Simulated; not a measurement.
The slab is C(111) 1x1 surface, 12 top atoms, 3 bilayers, bottom bilayer H-capped and fixed, every top atom capped by H; cell 7.5 x 8.7 Å; about 5 Å thick over the host's atoms, 36 atoms held. The numbers are results of PBE-D3(BJ) (plane waves to 420 eV, PAW), not measurements. Sampling: 2x1x1 k points. The slab states were run without spin polarisation. No spin-orbit coupling. No Hubbard U. Slab thickness, cell and mesh are as stated and are not converged limits. Energies are static: no zero-point or thermal part. Each state was relaxed from one prepared geometry.

One WF6 a cell is brought to C(111):H. Relaxed result near the molecule:

```
atom   x (Å)  y (Å)   z (Å)
-----  -----  -----  ------
H(15)  1.259  2.178   7.819
H(30)  0.000  4.354   7.817
H(31)  1.259  6.530   7.819
H(47)  3.772  2.177   7.817
H(62)  2.515  4.353   7.813
H(63)  3.773  6.531   7.817
H(94)  5.029  4.354   7.818
W(a0)  2.578  4.529  11.237
F(a1)  3.500  3.344  10.116
F(a2)  1.649  5.726  12.316
F(a3)  1.078  4.372  10.124
F(a4)  4.086  4.686  12.311
F(a5)  3.180  5.954  10.180
F(a6)  1.971  3.095  12.253
```

What is the adsorption energy against the free WF6 and the slab before, and how much of it is dispersion?

-0.42 eV (negative: bound); the D3 term gives -0.30 eV of it. Its closest contacts to the rest of the cell: F(a5)...H(63) 2.50 Å, F(a3)...H(30) 2.55 Å, F(a1)...H(47) 2.59 Å.
